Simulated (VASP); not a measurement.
# HfO2: stress against strain

HfO2 (fluorite, Fm-3m, 10.876 Å³/atom at rest, cube axes along x, y and z) under an equal strain ε along x and y, with z held. PBE in VASP (plane waves, PAW), 600 eV, 10×10×10 Γ-centred mesh, Gaussian smearing 0.05 eV; ions are relaxed within the symmetry of each cell. Stress is positive for a compressed cell.

Here s stands for strain and y for stress xx.

| strain (%) | stress xx (GPa) |
|---|---|
| -1.50 | 10.34 |
| -1.00 | 6.65 |
| -0.50 | 3.13 |
| 0.00 | -0.25 |
| 0.50 | -3.47 |
| 1.00 | -6.56 |
| 1.50 | -9.50 |
| 3.00 | ? |

The 7 complete rows are fitted with a straight line, y against s. Means: s 0, y 0.049. About the means, the sum of products is -46.270 and the sum of squares of s is 7.0000; the slope is their ratio. Least squares gives y = 0.049 - 6.6100·s. Residuals (row less fit): 0.376, -0.009, -0.224, -0.299, -0.214, 0.001, 0.366; standard error 0.304 (degrees of freedom: 5). The slope gives the elastic constants C11 + C12 = 661 ± 11 GPa.

### Question
Estimate the missing y (s = 3.00); what did the run itself give?

### Answer
y = 0.049 - 6.6100 × 3.0 = -19.781 GPa. The calculation gives -17.58 GPa, 2.201 GPa above the prediction (7.9 % of the range of y in the table). The row lies outside the fitted rows, so this is an extrapolation. From the scatter of the fitted rows alone, a prediction at this place has a standard error of 0.473 GPa, so the miss is 4.7 times that.

One order more, fitted to all 13 runs of the series, follows each within 0.06, so the miss is the next term of a smooth law. The primitive cell can neither tilt nor turn polar against its symmetry, as such crystals can under strain. HfO2 is here the high-temperature cubic form, which is unstable at 0 K; the monoclinic form is the stable one. Rows are the converged runs of the series near zero and its far end; series whose fitted rows scatter by over a few per cent of the range, as at a crossing or softening among them, aren't shown in this form. Most that stay on the fit to the last digits aren't either.
